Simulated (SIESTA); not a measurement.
Input and output of a self-consistent single point for ZnS (P6_3mc, 16 atoms in the cell) (SIESTA)

Method: GGA PBE, numerical atomic orbitals DZP, PseudoDojo PBE standard norm-conserving potentials (rewritten from UPF to PSML) run with SIESTA.

The input file:

```
# files in the folder: Zn.psml S.psml (PseudoDojo PBE standard)
SystemName  ZnS
SystemLabel siesta

NumberOfAtoms                16
NumberOfSpecies              2
%block ChemicalSpeciesLabel
  1 30 Zn
  2 16 S
%endblock ChemicalSpeciesLabel
LatticeConstant              1.0 Ang
%block LatticeVectors
     3.820000000    0.000000000    0.000000000
    -1.910000000    3.308217000    0.000000000
     0.000000000    0.000000000   24.960000000
%endblock LatticeVectors
AtomicCoordinatesFormat      Bohr
%block AtomicCoordinatesAndAtomicSpecies
     0.000000000    0.000000000    0.000000000  1
     0.000000000    0.000000000   23.583782035  1
    -0.000003609    4.167751478    5.895945509  1
     3.609380507    2.083872613   29.479727544  1
    -0.000003609    4.167751478   17.687836526  1
     3.609380507    2.083872613   41.271618562  1
    -0.000003609    4.167751478   35.375673053  1
     3.609380507    2.083872613   11.791891018  1
     0.000000000    0.000000000    4.424317510  2
     0.000000000    0.000000000   28.008099545  2
    -0.000003609    4.167751478   10.320263019  2
     3.609380507    2.083872613   33.904045054  2
    -0.000003609    4.167751478   22.112154036  2
     3.609380507    2.083872613   45.695936072  2
    -0.000003609    4.167751478   39.799990563  2
     3.609380507    2.083872613   16.216208527  2
%endblock AtomicCoordinatesAndAtomicSpecies

XC.functional                GGA
XC.authors                   PBE
PAO.BasisSize                DZP
PAO.EnergyShift              0.01 Ry
MeshCutoff                   400 Ry
%block kgrid.MonkhorstPack
   10   0   0  0.0
    0  10   0  0.0
    0   0   2  0.0
%endblock kgrid.MonkhorstPack
OccupationFunction           MP
OccupationMPOrder            0
ElectronicTemperature        2320.9 K

MaxSCFIterations             150
SCF.Mixer.Method             Broyden
SCF.Mixer.Weight             0.1
SCF.Mixer.History            6
SCF.DM.Tolerance             1.0E-04
Diag.ParallelOverK           true
WriteForces                  true
```

Output, abridged:

```
reinit: Reading from file input.fdf

reinit: System Name: ZnS
reinit: System Label: siesta

coor:   Atomic-coordinates input format  =     Cartesian coordinates
coor:                                            (in Bohr units)

siesta: Atomic coordinates (Bohr) and species
siesta:      0.00000   0.00000   0.00000  1        1
siesta:      0.00000   0.00000  23.58378  1        2
siesta:     -0.00000   4.16775   5.89595  1        3
siesta:      3.60938   2.08387  29.47973  1        4
siesta:     -0.00000   4.16775  17.68784  1        5
siesta:      3.60938   2.08387  41.27162  1        6
siesta:     -0.00000   4.16775  35.37567  1        7
siesta:      3.60938   2.08387  11.79189  1        8
siesta:      0.00000   0.00000   4.42432  2        9
siesta:      0.00000   0.00000  28.00810  2       10
siesta:     -0.00000   4.16775  10.32026  2       11
siesta:      3.60938   2.08387  33.90405  2       12
siesta:     -0.00000   4.16775  22.11215  2       13
siesta:      3.60938   2.08387  45.69594  2       14
siesta:     -0.00000   4.16775  39.79999  2       15
siesta:      3.60938   2.08387  16.21621  2       16

siesta: System type = bulk

initatomlists: Number of atoms, orbitals, and projectors:     16   256   288

siesta: ******************** Simulation parameters ****************************
redata: Spin configuration                          = none
redata: Time-Reversal Symmetry                      = T
redata: Number of Atomic Species                    =        2
redata: Mesh Cutoff                                 =   400.0000 Ry
redata: Net charge of the system                    =     0.0000 |e|
redata: Min. number of SCF Iter                     =        0
redata: Max. number of SCF Iter                     =      150
redata: SCF convergence failure will abort job
redata: SCF mix quantity                            = Hamiltonian
redata: Mix DM or H after convergence               =   F
   [... lines left out ...]
diag: Used triangular part                          = Lower
diag: Absolute tolerance                            =  0.100E-15
diag: Orthogonalization factor                      =  0.100E-05
diag: Memory factor                                 =  1.0000

superc: Internal auxiliary supercell:     5 x     5 x     3  =      75
superc: Number of atoms, orbitals, and projectors:   1200  19200  21600

                        Single-point calculation

superc: Internal auxiliary supercell:     5 x     5 x     3  =      75
superc: Number of atoms, orbitals, and projectors:   1200  19200  21600

outcell: Unit cell vectors (Ang):
        3.820000    0.000000    0.000000
       -1.910000    3.308217    0.000000
        0.000000    0.000000   24.960000

outcell: Cell vector modules (Ang)   :    3.820000    3.820000   24.960000
outcell: Cell angles (23,13,12) (deg):     90.0000     90.0000    120.0000
outcell: Cell volume (Ang**3)        :    315.4292
new_DM -- step:     1
Initializing Density Matrix...

Attempting to read DM from file... Failed...
DM filled with atomic data:

InitMesh: MESH = 40 x 40 x 320 = 512000
InitMesh: Mesh cutoff (required, used) =   400.000   404.049 Ry

stepf: Methfessel-Paxton step function
       Using Hermite-Gauss polynomials of order  0
        iscf     Eharris(eV)        E_KS(eV)     FreeEng(eV)     dDmax    Ef(eV) dHmax(eV)
   scf:    1   -47449.890634   -47739.366105   -47739.383367  0.958743  0.329625 35.057930
   scf:    2   -47931.224806   -47845.488950   -47845.488950  0.211288 -0.916158 20.872818
   scf:    3   -47919.147465   -47889.407379   -47889.407379  0.325742 -1.762248  7.006603
   scf:    4   -47893.441031   -47891.521314   -47891.521314  0.048281 -2.051328  5.215179
   scf:    5   -47892.240125   -47891.884942   -47891.884942  0.010339 -1.388486  4.777448
   scf:    6   -47894.929150   -47893.676684   -47893.676684  0.084818 -2.078616  1.394917
   scf:    7   -47893.820408   -47893.822468   -47893.822468  0.045444 -2.472487  0.441063
   scf:    8   -47893.847591   -47893.837117   -47893.837117  0.008865 -2.418621  0.137317
   scf:    9   -47893.838849   -47893.838034   -47893.838034  0.001465 -2.408961  0.087960
   scf:   10   -47893.838764   -47893.838418   -47893.838418  0.001064 -2.405330  0.058941
   scf:   11   -47893.838906   -47893.838713   -47893.838713  0.001624 -2.398026  0.010075
   scf:   12   -47893.838729   -47893.838724   -47893.838724  0.000328 -2.396371  0.001246
   scf:   13   -47893.838724   -47893.838724   -47893.838724  0.000046 -2.396475  0.000980
SCF Convergence by DM+H criterion
max |DM_out - DM_in|         :     0.0000464182
max |H_out - H_in|      (eV) :     0.0009797132
SCF cycle converged after 13 iterations

Using DM_out to compute the final energy and forces

siesta: E_KS(eV) =           -47893.8387

siesta: E_KS - E_eggbox =    -47893.8387

siesta: Atomic forces (eV/Ang):
     1    0.000036   -0.000021    0.001681
     2   -0.000036    0.000021    0.001681
     3    0.000083   -0.000048   -0.003312
     4   -0.000083    0.000048   -0.003311
     5    0.000039   -0.000023    0.024169
     6   -0.000039    0.000023    0.024169
     7    0.000036   -0.000021   -0.031875
     8   -0.000036    0.000021   -0.031875
     9   -0.000038    0.000022   -0.011771
    10    0.000038   -0.000022   -0.011771
    11    0.000001   -0.000001   -0.011685
    12   -0.000001    0.000001   -0.011685
    13    0.000041   -0.000024   -0.011057
    14   -0.000041    0.000024   -0.011057
    15   -0.000011    0.000006    0.010766
    16    0.000011   -0.000006    0.010766
   Tot   -0.000000   -0.000000   -0.066167
   Max    0.031875
   Res    0.009415    sqrt( Sum f_i^2 / 3N )
   Max    0.031875    constrained

Stress tensor Voigt[x,y,z,yz,xz,xy] (kbar):       -1.94       -1.76       -1.77        0.00       -0.00        0.15
(Free)E + p*V (eV/cell)   -47893.4797
Target enthalpy (eV/cell)   -47893.8387

siesta: Program's energy decomposition (eV):
siesta: Ebs     =     -7339.912751
siesta: Eions   =     56310.796765
siesta: Ena     =      2867.555142
siesta: Ekin    =     21038.901229
siesta: Enl     =    -10186.021961
siesta: Eso     =         0.000000
siesta: Edftu   =         0.000000
siesta: DEna    =       254.215878
siesta: DUscf   =        30.242659
siesta: DUext   =         0.000000
siesta: Ex      =     -5270.516443
siesta: Ec      =      -317.418462
siesta: Exc     =     -5587.934906
siesta: Eharris =    -47893.838724
siesta: Etot    =    -47893.838724
siesta: FreeEng =    -47893.838724

siesta: Stress tensor (static) (eV/Ang**3):
siesta:    -0.001211    0.000096   -0.000000
siesta:     0.000096   -0.001100    0.000000
siesta:    -0.000000    0.000000   -0.001103

siesta: Cell volume =        315.429228 Ang**3

siesta: Pressure (static):
siesta:                Solid            Molecule  Units
siesta:           0.00001240          0.00001051  Ry/Bohr**3
siesta:           0.00113815          0.00096496  eV/Ang**3
siesta:           1.82350977          1.54603666  kBar
```

The run converged in 13 iterations.

The starting cell comes from a database of published, mostly measured structures (it also holds non-ambient and calculated ones), without a prior relaxation at this level. Values carry the incompleteness of an atom-centred basis.

Cost on one core of a shared machine: roughly 2 min.
